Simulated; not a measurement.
Unnamed-code run on RbCl (Fm-3m, 2 atoms in the cell): self-consistent single point.

Computed with PBE, PAW files (plane waves; the unnamed code).

The change in words: lattice scaled by 0.98. Reference geometry:
```yaml
crystal:
  lattice:
    - [0.00000, 3.22764, 3.22764]
    - [3.22764, 0.00000, 3.22764]
    - [3.22764, 3.22764, 0.00000]
  atoms:
    - { symbol: Rb, position: [0.00000, 0.00000, 0.00000] }
    - { symbol: Cl, position: [0.50000, 0.50000, 0.50000] }
```

Reference input (self-consistent single point, DFT, PBE, plane waves, PAW files): kpoints.mp_grid.grid = 9 9 9; hamiltonian.xc = pbe; hamiltonian.pseudopotentials = {kind: paw} (the program's default PAW files); scf.occupations.method = fermi_dirac; scf.occupations.width = 0.01 eV. This run's input differs from it in these lines:

```diff
@@ -2,5 +2,5 @@
   lattice:
-    - [0.00000000, 3.22764200, 3.22764200]
-    - [3.22764200, 0.00000000, 3.22764200]
-    - [3.22764200, 3.22764200, 0.00000000]
+    - [0.00000000, 3.16308900, 3.16308900]
+    - [3.16308900, 0.00000000, 3.16308900]
+    - [3.16308900, 3.16308900, 0.00000000]
   atoms:
```

Output (repeated stretches shortened):

```
SCF iter   1: F=—  HF=-4351.306697 eV  |F-HF|=—  |Δ(HF+E_count)|=         —  Δρ=3.87e-2  dr2=1.69e0  ethr=3.10e-3  ⟨swp⟩=8.5  Hψ=3160  notcnv=0
all-band conjugate gradients solve this SCF's bands
preconditioner: auto → none
SCF iter   2: F=—  HF=-4350.673644 eV  |F-HF|=—  |Δ(HF+E_count)|=   6.33e-1  Δρ=1.06e-2  dr2=1.13e-1  ethr=3.10e-3  ⟨swp⟩=3.2  Hψ=1263  notcnv=0
SCF iter   3: F=—  HF=-4350.657630 eV  |F-HF|=—  |Δ(HF+E_count)|=   1.60e-2  Δρ=4.07e-3  dr2=1.24e-2  ethr=7.06e-4  ⟨swp⟩=2.1  Hψ=676  notcnv=0
SCF iter   4: F=—  HF=-4350.665417 eV  |F-HF|=—  |Δ(HF+E_count)|=   7.79e-3  Δρ=1.22e-3  dr2=9.34e-4  ethr=7.77e-5  ⟨swp⟩=3.7  Hψ=909  notcnv=0
SCF iter   5: F=—  HF=-4350.666536 eV  |F-HF|=—  |Δ(HF+E_count)|=   1.12e-3  Δρ=1.03e-4  dr2=8.02e-6  ethr=5.84e-6  ⟨swp⟩=3.7  Hψ=1204  notcnv=0
SCF iter   6: F=—  HF=-4350.666556 eV  |F-HF|=—  |Δ(HF+E_count)|=   2.08e-5  Δρ=3.08e-5  dr2=6.45e-7  ethr=5.02e-8  ⟨swp⟩=2.0  Hψ=785  notcnv=0
SCF iter   7: F=-4350.666556 eV  HF=-4350.666556 eV  |F-HF|=1.07e-8  |Δ(HF+E_count)|=   2.18e-7  Δρ=5.72e-6  dr2=1.84e-8  ethr=6.25e-10  ⟨swp⟩=6.9  Hψ=2434  notcnv=0
SCF 1 converged in 7 iterations: F = -4350.666556 eV  dr2 = 1.84e-8
Free energy (F): -4350.666556 eV
Internal energy: -4350.666556 eV  (E = F + TS)
E sigma→0 (E₀):  -4350.666556 eV
Fermi energy:    4.582277 eV
--- Forces (eV/Å), atoms counted from 1 ---
  atom   1  Rb    -0.00000000     0.00000000     0.00000000
  atom   2  Cl     0.00000000    -0.00000000     0.00000000
--- Stress (GPa, compression-positive) ---
        3.741305      -0.000000       0.000000
        0.000000       3.741305      -0.000000
       -0.000000      -0.000000       3.741305
  P = ⅓ Tr σ = 3.7413 GPa (37.413 kbar)
  The stress holds the Pulay correction. Without it, at fixed plane waves, as pw.x and ABINIT print it: P = 3.7399 GPa
```

The run converged in 7 iterations. Against the reference run the free energy goes up by 35.4 meV/atom, the pressure goes from 2.08 to 3.74 GPa and the gap on the mesh goes from 5.193 to 5.407 eV.

The starting cell comes from a database of computed structures (which also holds hypothetical and non-ambient phases and stackings), without a prior relaxation at this level. Its lattice was rescaled by a random factor within 2.5 % of one. For this run, on top of that: lattice scaled by 0.98. With a pressure of about 4 GPa the cell is away from its equilibrium volume at this level. The unnamed code's pressure includes its estimate of the finite-basis (Pulay) stress.

Keys are those of the unnamed code.
